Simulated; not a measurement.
**PbI2 (R-3m, No. 166)**

Calculation: r²SCAN+rVV10 (PAW).

Run with plane-wave cutoff 500 eV, 10×10×10 k mesh, Fermi–Dirac smearing 0.05 eV, scalar-relativistic PAW data made under PBE.

Cell: relaxed at this level.

For PbI2 (R-3m, No. 166), the volume per atom is 42.59 Å³/atom and the lattice parameter a is 4.557 Å. The lattice parameter c is 21.317 Å and the band gap comes out as 2.61 eV (on the SCF k mesh).

Spin–orbit coupling is not included; with these elements it can move the gap by several tenths of an eV or more.
